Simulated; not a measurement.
# A computed series for CsPbBr3: response to strain

Start from CsPbBr3 in the cubic perovskite structure (space group Pm-3m, No. 221).

```cif
data_Br3CsPb
_chemical_formula_sum 'Cs1 Pb1 Br3'
_space_group_name_H-M_alt 'P 1'
_space_group_IT_number 1
_cell_length_a 6.00278
_cell_length_b 6.00278
_cell_length_c 6.00278
_cell_angle_alpha 90.000
_cell_angle_beta 90.000
_cell_angle_gamma 90.000
loop_
_space_group_symop_operation_xyz
  'x, y, z'
loop_
_atom_site_label
_atom_site_type_symbol
_atom_site_fract_x
_atom_site_fract_y
_atom_site_fract_z
_atom_site_occupancy
Cs1 Cs 0.00000 0.00000 0.00000 1
Pb1 Pb 0.50000 0.50000 0.50000 1
Br1 Br 0.50000 0.00000 0.50000 1
Br2 Br 0.00000 0.50000 0.50000 1
Br3 Br 0.50000 0.50000 0.00000 1
```

Strains are applied to the cell and any free atomic positions relax.

The values are results of plane-wave PAW DFT at the PBE level (unnamed code 420 eV), without spin-orbit coupling, not measurements.

Notes on the quantities. energy relative to the base: free energy F.

```json
[
 {"variant": "base", "band gap": "1.78 eV", "pressure": "0.00 GPa", "energy relative to the base": "0 meV/atom", "hole mass": "0.18 mₑ (at R)"},
 {"variant": "isotropic strain +0.60 %", "band gap": "1.84 eV", "pressure": "-0.32 GPa", "energy relative to the base": "+0.8 meV/atom", "hole mass": "0.19 mₑ (at R)"},
 {"variant": "isotropic strain +1.20 %", "band gap": "1.89 eV", "pressure": "-0.61 GPa", "energy relative to the base": "+3.1 meV/atom", "hole mass": "0.20 mₑ (at R)"},
 {"variant": "isotropic strain +1.80 %", "band gap": "1.94 eV", "pressure": "-0.87 GPa", "energy relative to the base": "+6.8 meV/atom", "hole mass": "0.21 mₑ (at R)"},
 {"variant": "isotropic strain +2.40 %", "band gap": "1.99 eV", "pressure": "-1.11 GPa", "energy relative to the base": "+12 meV/atom", "hole mass": "0.22 mₑ (at R)"},
 {"variant": "isotropic strain +3.00 %", "band gap": "2.03 eV", "pressure": "-1.33 GPa", "energy relative to the base": "+18 meV/atom", "hole mass": "0.23 mₑ (at R)"}
]
```

With Pb present, leaving out spin-orbit coupling can change the band edges. Masses are band curvatures over ±0.01 Å⁻¹ around the edge. Stability against distortions was not tested. Many cubic perovskites are stable only at high temperature; tilts and polar distortions were not tested. This is not the structure that CsPbBr3 has at room temperature and ambient pressure.
